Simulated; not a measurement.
BAs under load (space group I-4m2), the program with PBE with spin-orbit coupling, rigid bands. Condition of this run: biaxial stress in (001) of 3.2 GPa (compression positive) (the target of the relaxation). Band gap 0.99 eV, N_c = 2.44e19 cm⁻³ and N_v = 4.92e18 cm⁻³ at 300 K, conductivity masses along y (a = (0.00, 2.36, 2.40) Å; b = (2.36, 0.00, 2.40) Å; c = (2.36, 2.36, 0.00) Å) of 0.372 mₑ (electrons) and 0.355 mₑ (holes). Take k_BT = 0.02585 eV.

Problem. Find the intrinsic carrier density and the intrinsic Fermi level.

Solution. n_i = √(N_c N_v) exp(−E_g/2k_BT) = 1.10e19 × exp(−19.15) = 5.3e10 cm⁻³. The level lies (k_BT/2) ln(N_v/N_c) = -21 meV from mid-gap (positive towards the conduction band). Each 0.1 eV added to the gap lowers n_i by a factor of 6.9.

Problem. What thermal injection velocity √(2k_BT/πm) limits a ballistic channel along the direction named?

Solution. 8.82e6 cm/s for electrons and 9.03e6 cm/s for holes, a ratio of √(m_h/m_e) = 0.977, for dilute carriers.

Problem. A film of it is 3 nm thick, with its normal along the direction named. Estimate the confinement energies in an infinite well.

Solution. ħ²π²/(2m t²) = 0.376 eV·nm²/(m/mₑ × t²) gives 112 meV for electrons and 118 meV for holes, so the gap would widen to about 1.22 eV. Finite barriers and nonparabolic bands lower this, and with several valleys or bands the heaviest mass along the normal sets the lowest level, not this average.

Rigid bands with the computed gap; masses take one relaxation time for all states. Geometry: cell and atoms relaxed with PBEsol.
